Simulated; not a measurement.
A self-consistent single point of V5Ge3 (P6_3/mcm, 16 atoms in the cell) with the unnamed code.

Computed with PBEsol, default PAW files made with PBE (plane waves; the unnamed code).

```yaml
crystal:
  lattice:
    - [7.27700, 0.00000, 0.00000]
    - [-3.63850, 6.30207, 0.00000]
    - [0.00000, 0.00000, 4.96300]
  atoms:
    - { symbol: V, position: [0.33333, 0.66667, 0.00000], spin: 2.0 }
    - { symbol: V, position: [0.66667, 0.33333, 0.50000], spin: 2.0 }
    - { symbol: V, position: [0.66667, 0.33333, 0.00000], spin: 2.0 }
    - { symbol: V, position: [0.33333, 0.66667, 0.50000], spin: 2.0 }
    - { symbol: Ge, position: [0.61000, 0.00000, 0.25000] }
    - { symbol: Ge, position: [0.61000, 0.61000, 0.75000] }
    - { symbol: Ge, position: [0.00000, 0.61000, 0.25000] }
    - { symbol: Ge, position: [0.39000, 0.00000, 0.75000] }
    - { symbol: Ge, position: [0.39000, 0.39000, 0.25000] }
    - { symbol: Ge, position: [0.00000, 0.39000, 0.75000] }
    - { symbol: V, position: [0.25000, 0.00000, 0.25000], spin: 2.0 }
    - { symbol: V, position: [0.25000, 0.25000, 0.75000], spin: 2.0 }
    - { symbol: V, position: [0.00000, 0.25000, 0.25000], spin: 2.0 }
    - { symbol: V, position: [0.75000, 0.00000, 0.75000], spin: 2.0 }
    - { symbol: V, position: [0.75000, 0.75000, 0.25000], spin: 2.0 }
    - { symbol: V, position: [0.00000, 0.75000, 0.75000], spin: 2.0 }
```
(The spins are starting values, not results.)

Reference input (self-consistent single point, DFT, PBEsol, plane waves, default PAW files made with PBE): basis.ecutwfc = 420 eV; kpoints.mp_grid.grid = 4 4 5; hamiltonian.xc = pbesol; hamiltonian.pseudopotentials = {kind: paw} (the program's default PAW files); magnetization.spin_polarized = true; scf.occupations.method = cold; scf.occupations.width = 0.1 eV. This run's input differs from it in these lines:

Unnamed-code input:
```diff
@@ -26,3 +26,3 @@
   mp_grid:
-    grid: [4, 4, 5]
+    grid: [4, 4, 6]
 hamiltonian:
```

Log, with long lists cut:

```
SCF iter   1: F=—  HF=-54387.248647 eV  |F-HF|=—  |Δ(HF+E_count)|=         —  Δρ=1.24e-1 (↑1.24e-1 ↓6.64e-2)  dr2=1.37e1  dr2_m=1.77e1  M=3.328 μB ∫|m|=4.250 μB  β_m=0.30  ethr=3.10e-3  ⟨swp⟩=5.3  Hψ=14056  notcnv=0  defer=1
Mixer restart at iter 1: flushing history
all-band conjugate gradients solve this SCF's bands
preconditioner: auto → Kerker (q_TF=auto, 2.700 Å⁻¹)
   [... lines left out ...]
SCF iter  22: F=—  HF=-54379.601692 eV  |F-HF|=—  |Δ(HF+E_count)|=   9.82e-9  S|Δr|=    0.00e0  Δρ=5.83e-6 (↑5.83e-6 ↓3.89e-6)  dr2=2.88e-7  dr2_m=3.22e-9  M=2.149 μB ∫|m|=3.251 μB  β_m=0.64  ethr=2.13e-10  ⟨swp⟩=2.5  Hψ=7198  notcnv=0  defer=671
SCF iter  23: F=-54379.601692 eV  HF=-54379.601692 eV  |F-HF|=2.35e-8  |Δ(HF+E_count)|=   2.52e-8  S|Δr|=    0.00e0  Δρ=1.58e-6 (↑1.58e-6 ↓1.18e-6)  dr2=2.84e-8  dr2_m=8.42e-10  M=2.149 μB ∫|m|=3.252 μB  ethr=4.67e-11  ⟨swp⟩=7.9  Hψ=16359  notcnv=0
SCF 1 converged in 23 iterations: F = -54379.601692 eV  dr2 = 2.84e-8
Crystal: 16 atoms, lattice volume = 227.604 Å³
Symmetry: 8 space group operations
k-points: 28 of 96
SCF iter   1: F=—  HF=-54387.753834 eV  |F-HF|=—  |Δ(HF+E_count)|=         —  Δρ=1.17e-1 (↑1.17e-1 ↓8.41e-2)  dr2=1.40e1  dr2_m=1.84e1  M=1.582 μB ∫|m|=3.857 μB  β_m=0.30  ethr=3.10e-3  ⟨swp⟩=5.1  Hψ=24413  notcnv=0  defer=7
Mixer restart at iter 1: flushing history
preconditioner: auto → Kerker (q_TF=auto, 2.700 Å⁻¹)
spin=Collinear: Kerker preconditioning applied to the charge; magnetization (m = ρ↑ − ρ↓) channel mixes plain (no charge-response kernel on spin).
   [... lines left out ...]
WARN: the starting moments were not kept: 4 of 10 ended reversed and 6 kept their direction, counting a site from 0.1 of the cell's largest site moment …
Absolute magnetization: 3.2534 μB (∫|ρ↑−ρ↓|, with the PAW one-centre terms)
Free energy (F): -54379.601692 eV
Fermi energy:    15.558853 eV
   [... lines left out ...]
  atom  16  V     -0.05420053     0.09387807     0.00000000
--- Stress (GPa, compression-positive) ---
       -6.809766      -0.000000       0.000000
       -0.000000      -6.809766       0.000000
        0.000000       0.000000      -6.847742
  P = ⅓ Tr σ = -6.8224 GPa (-68.224 kbar)
  The stress holds the Pulay correction. Without it, at fixed plane waves, as pw.x and ABINIT print it: P = -6.8727 GPa
```

The run converged in 40 iterations. Against the reference run the free energy goes up by 1.1 meV/atom, the pressure moves little (-6.88 to -6.82 GPa), the largest force goes from 0.117 to 0.108 eV/Å and the size of the net moment stays at 0.13 μB/atom.

The starting cell comes from a database of published, mostly measured structures (it also holds non-ambient and calculated ones), without a prior relaxation at this level. The moments shrank to a small part of their start, a low-spin state that need not be the lowest. The program warned that a starting moment was not kept. The unnamed code's pressure includes its estimate of the finite-basis (Pulay) stress.

Cost on one core of a shared machine: roughly 6 min.
